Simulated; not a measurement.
Input and output of a self-consistent single point for Nb3B4 (Immm, 7 atoms in the cell) (unnamed code).

Method of the run: PBEsol with spin-orbit coupling, PAW files made with PBE (plane waves; the unnamed code).

```xyz
7
Lattice="-1.5934 1.6750 7.1484 1.5934 -1.6750 7.1484 1.5934 1.6750 -7.1484" Properties=species:S:1:pos:R:3 pbc="T T T"
Nb     1.5934     0.0000     2.6415
Nb     0.0000     1.6750     4.5069
Nb     0.0000     0.0000     0.0000
B      0.0000     0.0000     6.2272
B      0.0000     0.0000     8.0695
B      1.5934     0.0000     5.2563
B      0.0000     1.6750     1.8920
```

Reference input (self-consistent single point, DFT, PBEsol, plane waves, PAW files made with PBE): basis.ecutwfc = 30.9 Ry; kpoints.mp_grid.grid = 7 7 7; hamiltonian.xc = pbesol; hamiltonian.pseudopotentials = {kind: paw} (an earlier, softer set of the program's PAW files); scf.occupations.method = fermi_dirac; scf.occupations.width = 0.0073 Ry. This run's input differs from it in these lines:

Unnamed-code input:
```diff
@@ -19,3 +19,6 @@
   xc: pbesol
-  pseudopotentials: { paw: { folder: ./paw }, kind: paw }
+  pseudopotentials: { paw: { folder: ./paw }, kind: paw_fr }
+magnetization:
+  noncollinear: true
+  spin_orbit: true
 scf:
```

Output, abridged:

```
SCF iter   1: F=—  HF=-14111.449894 eV  |F-HF|=—  |Δ(HF+E_count)|=         —  Δρ=1.15e-1  dr2=1.96e1  dr2_m=0.00e0 (ungated)  ethr=3.10e-3  |M|=0.00e0 ∫|m|=0.00e0 μB  |m|>n=0.0e0 m-floor=0.0e0 τ_xc=0.0e0  β_m=0.30  ⟨swp⟩=4.7  Hψ=10039  notcnv=0  defer=2
all-band conjugate gradients solve this SCF's bands
preconditioner: auto → Kerker (q_TF=auto, 2.551 Å⁻¹)
spin=Noncollinear: Kerker preconditioning applied to the charge; magnetization (m_x, m_y, m_z) channels mix plain (no charge-response kernel on spin).
   [... lines left out ...]
SCF iter   8: F=—  HF=-14105.838436 eV  |F-HF|=—  |Δ(HF+E_count)|=   7.65e-6  Δρ=5.90e-5  dr2=5.29e-6  dr2_m=0.00e0 (ungated)  ethr=1.08e-7  |M|=0.00e0 ∫|m|=0.00e0 μB  |m|>n=0.0e0 m-floor=0.0e0 τ_xc=0.0e0  β_m=0.97  ⟨swp⟩=2.0  Hψ=2942  notcnv=0  defer=62
SCF iter   9: F=-14105.838435 eV  HF=-14105.838435 eV  |F-HF|=3.52e-8  |Δ(HF+E_count)|=   1.11e-6  Δρ=5.80e-6  dr2=4.24e-8  dr2_m=0.00e0 (ungated)  ethr=1.96e-10  |M|=0.00e0 ∫|m|=0.00e0 μB  |m|>n=0.0e0 m-floor=0.0e0 τ_xc=0.0e0  ⟨swp⟩=7.5  Hψ=9798  notcnv=0
SCF 1 converged in 9 iterations: F = -14105.838435 eV  dr2 = 4.24e-8
Magnetization: |M| = 0.0000 μB,  M = (+0.0000, +0.0000, +0.0000) μB
Absolute magnetization: 0.0000 μB (∫|m|)
  site 0: m = (+0.0000, +0.0000, +0.0000) μB, |m| = 0.0000 μB  (R = 0.99 Å)
  site 1: m = (+0.0000, +0.0000, +0.0000) μB, |m| = 0.0000 μB  (R = 0.99 Å)
  site 2: m = (+0.0000, +0.0000, +0.0000) μB, |m| = 0.0000 μB  (R = 1.03 Å)
  site 3: m = (+0.0000, +0.0000, +0.0000) μB, |m| = 0.0000 μB  (R = 0.76 Å)
  site 4: m = (+0.0000, +0.0000, +0.0000) μB, |m| = 0.0000 μB  (R = 0.76 Å)
  site 5: m = (+0.0000, +0.0000, +0.0000) μB, |m| = 0.0000 μB  (R = 0.77 Å)
  site 6: m = (+0.0000, +0.0000, +0.0000) μB, |m| = 0.0000 μB  (R = 0.77 Å)
Free energy (F): -14105.838435 eV
Internal energy: -14105.770604 eV  (E = F + TS)
E sigma→0 (E₀):  -14105.804519 eV
   [... lines left out ...]
Fermi energy:    17.210745 eV
   [... lines left out ...]
  atom   7  B     -0.00000000    -0.00000000    -0.00118582
--- Stress (GPa, compression-positive) ---
      -14.945843       0.000000       0.000000
        0.000000     -14.426353       0.000000
        0.000000       0.000000     -14.828611
  P = ⅓ Tr σ = -14.7336 GPa (-147.336 kbar)
  The stress holds the Pulay correction. Without it, at fixed plane waves, as pw.x and ABINIT print it: P = -14.8149 GPa
```

The run converged in 9 iterations. Against the reference run the pressure stays at -14.73 GPa and the largest force moves little (0.047 to 0.048 eV/Å).

The starting cell comes from a database of computed structures (which also holds hypothetical and non-ambient phases and stackings), without a prior relaxation at this level. Its lattice was rescaled by a random factor within 2.5 % of one. With a pressure of about -15 GPa the cell is away from its equilibrium volume at this level. The unnamed code's pressure includes its estimate of the finite-basis (Pulay) stress.

Cost on one core of a shared machine: roughly 30 s.
